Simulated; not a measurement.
Antifluorite Li2Se, treated with r²SCAN (plane waves, PAW).

Settings: plane-wave cutoff 500 eV, 10×10×10 k mesh, gaussian smearing 0.02 eV, scalar-relativistic PAW data made under PBE.

Cell (relaxed at this level):

Space group Fm-3m (No. 225); a = 5.9852 Å, b = 5.9852 Å, c = 5.9852 Å, α = 90.00°, β = 90.00°, γ = 90.00°

| atom | site | symmetry | x | y | z |
|---|---|---|---|---|---|
| Li | 8c | -43m | 0.2500 | 0.2500 | 0.2500 |
| Se | 4a | m-3m | 0.0000 | 0.0000 | 0.0000 |
(The calculation used a cell of 3 atoms; values per cell refer to that cell.)

Question: Estimate the band gap that the calculation returns.

Answer: 
* **band gap**: 3.48 eV (on the SCF k mesh)

Spin–orbit coupling is not included.

The program is a first-principles code.
